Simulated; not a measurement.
Start of a relaxation of (Al,Ge)(As,Ge) alloy cell AlAsGe6 (zinc blende start), prepared with a machine-learned potential:

```yaml
crystal:
  lattice:
    - [-5.76032, 5.76005, 5.75977]
    - [5.76011, -5.76054, 5.76006]
    - [5.76014, 5.76036, -5.76026]
  atoms:
    - { symbol: Al, position: [0.00027, 0.24998, 0.74956] }
    - { symbol: Ge, position: [0.00162, 0.50082, 0.50051] }
    - { symbol: Ge, position: [0.00049, 0.74964, 0.24975] }
    - { symbol: Ge, position: [0.24525, 0.99628, 0.74629] }
    - { symbol: Ge, position: [0.00435, 0.99851, 0.99982] }
    - { symbol: Ge, position: [0.25000, 0.25062, 0.50016] }
    - { symbol: Ge, position: [0.24495, 0.49697, 0.24639] }
    - { symbol: Ge, position: [0.49574, 0.74481, 0.74909] }
    - { symbol: Ge, position: [0.24450, 0.74527, 0.99596] }
    - { symbol: Ge, position: [0.49821, 0.00485, 0.50383] }
    - { symbol: Ge, position: [0.49951, 0.25423, 0.25460] }
    - { symbol: Ge, position: [0.74992, 0.50042, 0.74963] }
    - { symbol: Ge, position: [0.50058, 0.50467, 0.00004] }
    - { symbol: Al, position: [0.75224, 0.74963, 0.49986] }
    - { symbol: Al, position: [0.75274, 0.99875, 0.25010] }
    - { symbol: Al, position: [0.75157, 0.25099, 0.99925] }
    - { symbol: Ge, position: [0.25300, 0.50282, 0.00338] }
    - { symbol: Ge, position: [0.24951, 0.75004, 0.75025] }
    - { symbol: Ge, position: [0.24728, 0.00015, 0.49991] }
    - { symbol: As, position: [0.50005, 0.25035, 0.99985] }
    - { symbol: Ge, position: [0.24806, 0.25007, 0.24977] }
    - { symbol: Ge, position: [0.50022, 0.49854, 0.74968] }
    - { symbol: As, position: [0.50136, 0.75098, 0.50042] }
    - { symbol: As, position: [0.75115, 0.00105, 0.00044] }
    - { symbol: As, position: [0.50081, 0.99951, 0.24957] }
    - { symbol: Ge, position: [0.74896, 0.25112, 0.74743] }
    - { symbol: Ge, position: [0.75150, 0.49760, 0.50057] }
    - { symbol: Ge, position: [0.99877, 0.74879, 0.99991] }
    - { symbol: Ge, position: [0.75060, 0.74640, 0.24772] }
    - { symbol: Ge, position: [0.00206, 0.00061, 0.75301] }
    - { symbol: Ge, position: [0.00299, 0.25293, 0.50075] }
    - { symbol: Ge, position: [0.00175, 0.50261, 0.25249] }
```

These are PBE (plane waves to 420 eV, PAW) values and carry that method's errors. Scalar-relativistic, without spin–orbit coupling. Its k-point mesh 3×3×3, Fermi–Dirac width 0.01 eV.

Held fixed: nothing of the cell; free forces relaxed under 0.03 eV/Å.

Problem. What does it relax into, and how much energy is released?

Solution. The energy falls by 0.178 eV, and the end has space group P1.

```yaml
crystal:
  lattice:
    - [-5.77295, 5.78036, 5.77877]
    - [5.77267, -5.78836, 5.78650]
    - [5.77370, 5.78911, -5.78678]
  atoms:
    - { symbol: Al, position: [0.00283, 0.25320, 0.74877] }
    - { symbol: Ge, position: [0.00362, 0.49945, 0.50162] }
    - { symbol: Ge, position: [0.99633, 0.74655, 0.25062] }
    - { symbol: Ge, position: [0.24296, 0.99891, 0.74982] }
    - { symbol: Ge, position: [0.00320, 0.99789, 0.99628] }
    - { symbol: Ge, position: [0.24844, 0.25263, 0.50083] }
    - { symbol: Ge, position: [0.24761, 0.50257, 0.25064] }
    - { symbol: Ge, position: [0.49757, 0.74557, 0.74922] }
    - { symbol: Ge, position: [0.24858, 0.74756, 0.00034] }
    - { symbol: Ge, position: [0.49858, 0.00803, 0.50516] }
    - { symbol: Ge, position: [0.49952, 0.25368, 0.25588] }
    - { symbol: Ge, position: [0.75076, 0.49319, 0.74630] }
    - { symbol: Ge, position: [0.50410, 0.50705, 0.00457] }
    - { symbol: Al, position: [0.75389, 0.74885, 0.49923] }
    - { symbol: Al, position: [0.75466, 0.99769, 0.24556] }
    - { symbol: Al, position: [0.74902, 0.24883, 0.99540] }
    - { symbol: Ge, position: [0.25128, 0.49961, 0.00174] }
    - { symbol: Ge, position: [0.25163, 0.75408, 0.75309] }
    - { symbol: Ge, position: [0.24418, 0.00012, 0.49788] }
    - { symbol: As, position: [0.49894, 0.24798, 0.00019] }
    - { symbol: Ge, position: [0.24769, 0.25144, 0.25262] }
    - { symbol: Ge, position: [0.50376, 0.49518, 0.74841] }
    - { symbol: As, position: [0.50257, 0.75224, 0.50037] }
    - { symbol: As, position: [0.74887, 0.99841, 0.99422] }
    - { symbol: As, position: [0.50041, 0.99836, 0.24668] }
    - { symbol: Ge, position: [0.75424, 0.24922, 0.75104] }
    - { symbol: Ge, position: [0.75444, 0.50297, 0.50269] }
    - { symbol: Ge, position: [0.99791, 0.74727, 0.00187] }
    - { symbol: Ge, position: [0.75034, 0.75052, 0.25149] }
    - { symbol: Ge, position: [0.99576, 0.00276, 0.74828] }
    - { symbol: Ge, position: [0.99900, 0.24939, 0.49807] }
    - { symbol: Ge, position: [0.99730, 0.49881, 0.25112] }
```
